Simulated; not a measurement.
Troubleshooting the program: a failed run on CsNaMg₆ (Amm2, 8 atoms in the cell). The aim is a self-consistent single point with DFT, LDA (PW92), plane waves, default PAW files made with PBE.

Cell that was meant: a = 5.4151 Å, b = 7.0605 Å, c = 7.0605 Å, α = 63.34°, β = 90.00°, γ = 90.00°.

Part of the input:

Input:
```yaml
  pseudopotentials: { kind: paw }
scf:
  occupations: { method: cold, width: 0.2 }
  max_iter: 2
output:
  forces: true
  eigenvalues: true
```

Output, abridged:

```
SCF iter   1: F=—  HF=-18379.150909 eV  |F-HF|=—  |Δ(HF+E_count)|=         —  Δρ=5.39e-3  dr2=5.37e-2  ethr=1.77e-3  ⟨swp⟩=7.5  Hψ=16797  notcnv=0
all-band conjugate gradients solve this SCF's bands
preconditioner: auto → Kerker (q_TF=auto, 2.260 Å⁻¹)
SCF iter   2: F=—  HF=-18379.124784 eV  |F-HF|=—  |Δ(HF+E_count)|=   2.61e-2  S|Δr|=    0.00e0  Δρ=2.22e-3  dr2=2.18e-2  ethr=6.88e-5  ⟨swp⟩=5.2  Hψ=10198  notcnv=0
Error: did not converge after 2 iterations: dr2 = 2.18e-2 (threshold 1.00e-7), under the density mixer `msr1`, which `scf.mixing.algorithm: auto` chose by the deck's other keys (type `scf.mixing.algorithm: msr1` to keep it); raise `scf.max_iter`, which need not help a stalled SCF, or adjust the mixing (`scf.mixing`) or, under a smearing, its width (`scf.occupations.width`, in either direction: another width is another result); this SCF holds its density and magnetisation to the symmetry operations that it keeps, and cannot end on a state that breaks one of them: if the state sought breaks one, re-run with `crystal.symmetry.detect: false`, without `crystal.symmetry.time_reversal: [...]
```

Task: What caused this, and what should be changed?

Result: The fault is an iteration limit that is too low. The loop is cut before its threshold is met, so whatever is printed at the end is not self-consistent. To fix it, raise the limit, or leave it to the default. The run ended unconverged after 2 iterations.

An input that runs soundly differs in these lines (not the only fix; some lines may just follow from the change or write a value another way):
```diff
-  max_iter: 2
```

With that input, the run converged in 8 iterations: free energy E − TS (on the zero of these files) -18379.1187 eV; Fermi level (on the code's own zero) 4.50 eV; pressure -1.32 GPa; largest force (vector length) 0.085 eV/Å (DFT, LDA (PW92), plane waves, default PAW files made with PBE).

On the sound input: the starting cell comes from a database of computed structures (which also holds hypothetical and non-ambient phases and stackings), without a prior relaxation at this level. The program's pressure includes its estimate of the finite-basis (Pulay) stress.
